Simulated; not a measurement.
## Monolayer GaSe under +4 % biaxial strain

The numbers are results of HSE06, at the PBE geometry (plane waves to 420 eV, PAW), not measurements.

Model: 4-atom slab, 6x6x1 mesh, Fermi-Dirac 0.025 eV, dipole correction, single point; on the structure that PBE left under its start's symmetry; no spin, no spin-orbit, no U.

| Quantity | Value |
|---|---|
| gap of the slab on its k-mesh | 1.84 eV |
| highest filled level below the top vacuum level | 6.25 eV |
| cost | about 5 core-minutes (a rough figure) |
